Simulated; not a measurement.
Band offsets of ZnSe less BeTe at a (001) junction, both in the zinc blende type on the lattice of ZnSe, from a 10/10 superlattice relaxed at PBE. Its two abrupt interfaces are unlike, one with Zn–Te and one with Be–Se bonds, and the offsets are a mean over both; either alone can differ. Every level ran on that geometry; hybrids on coarser meshes.

Values marked by level come from PBE (plane waves to 420 eV, PAW); HSE06 (plane waves to 420 eV, PAW). Geometries and values that name no level are of the first. Scalar-relativistic, without spin–orbit coupling; with elements this heavy it can move edges by tenths of an eV. Its k-point mesh 6×6×1, Fermi–Dirac width 0.01 eV. HSE06 ran on meshes of its own (5×5×4, 4×4×1); its edges and gaps are taken over the mesh and over extra points off it, mostly where PBE has its edges.

| level | valence offset (eV) | conduction offset (eV) | alignment |
|---|---|---|---|
| PBE | -0.55 | -1.30 | type II |
| HSE06 edges, PBE line-up | ? | ? | ? |
| HSE06 | ? | ? | – |

Question: Complete the blanks.

Answer: 
- HSE06 edges, PBE line-up, valence offset (eV): -0.73
- HSE06 edges, PBE line-up, conduction offset (eV): -1.05
- HSE06 edges, PBE line-up, alignment: type II
- HSE06, valence offset (eV): -0.77
- HSE06, conduction offset (eV): -1.09

Against the last row, PBE's valence offset differs by +0.22 eV and its conduction offset by -0.21 eV (PBE less that row).
